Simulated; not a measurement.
```yaml
crystal:
  lattice:
    - [5.98811, 0.00000, 0.00000]
    - [0.00000, 5.98811, 0.00000]
    - [0.00000, 0.00000, 35.07198]
  atoms:
    - { symbol: Cs, position: [0.00000, 0.00000, 0.00622] }
    - { symbol: Cl, position: [0.50000, 0.50000, 0.99400] }
    - { symbol: Pb, position: [0.50000, 0.50000, 0.07940] }
    - { symbol: Cl, position: [0.50000, 0.00000, 0.07560] }
    - { symbol: Cl, position: [0.00000, 0.50000, 0.07560] }
    - { symbol: Cs, position: [0.00000, 0.00000, 0.17085] }
    - { symbol: Cl, position: [0.50000, 0.50000, 0.15726] }
    - { symbol: Pb, position: [0.50000, 0.50000, 0.24087] }
    - { symbol: Cl, position: [0.50000, 0.00000, 0.23606] }
    - { symbol: Cl, position: [0.00000, 0.50000, 0.23606] }
    - { symbol: Cs, position: [0.00000, 0.00000, 0.33535] }
    - { symbol: Cl, position: [0.50000, 0.50000, 0.31982] }
    - { symbol: Pb, position: [0.50000, 0.50000, 0.40311] }
    - { symbol: Cl, position: [0.50000, 0.00000, 0.39859] }
    - { symbol: Cl, position: [0.00000, 0.50000, 0.39859] }
    - { symbol: Cs, position: [0.00000, 0.00000, 0.49801] }
    - { symbol: Cl, position: [0.50000, 0.50000, 0.48240] }
    - { symbol: Pb, position: [0.50000, 0.50000, 0.56553] }
    - { symbol: Cl, position: [0.50000, 0.00000, 0.56077] }
    - { symbol: Cl, position: [0.00000, 0.50000, 0.56077] }
    - { symbol: Cs, position: [0.00000, 0.00000, 0.66119] }
    - { symbol: I, position: [0.50000, 0.50000, 0.65490] }
    - { symbol: Ge, position: [0.50000, 0.50000, 0.75006] }
    - { symbol: I, position: [0.50000, 0.00000, 0.74323] }
    - { symbol: I, position: [0.00000, 0.50000, 0.74323] }
    - { symbol: Cs, position: [0.00000, 0.00000, 0.83179] }
    - { symbol: I, position: [0.50000, 0.50000, 0.82983] }
    - { symbol: Ge, position: [0.50000, 0.50000, 0.92528] }
    - { symbol: I, position: [0.50000, 0.00000, 0.91964] }
    - { symbol: I, position: [0.00000, 0.50000, 0.91964] }
```

All values below come from PBE (plane waves to 420 eV, PAW). Scalar-relativistic, without spin–orbit coupling; with elements this heavy it can move edges by tenths of an eV. Its k-point mesh 4×4×1, Fermi–Dirac width 0.01 eV.

Q: This cell holds two materials in layers. Name them, and give its gap.

A: A (001) superlattice of 4 unit cells of CsPbCl3 and 2 of CsGeI3 (both in the cubic perovskite type), in-plane lattice that of CsGeI3; the cell holds Cs6Cl12Pb4I6Ge2 (CsPbCl3 and CsGeI3 held in this type, which need not be the stable form; untilted, as the cell's symmetry holds it, where a distortion can lie lower; ending in P4mm with a mean c/a of 0.98, so no longer cubic).
```
Quantity                                                                                    Value
--------------------------------------------------------------------------  ---------------------
strain of bulk CsPbCl3 held on this lattice, in plane and along the normal  +4.45 %, then -1.26 %
PBE gap of the superlattice over the mesh and listed points off it                        0.99 eV
```
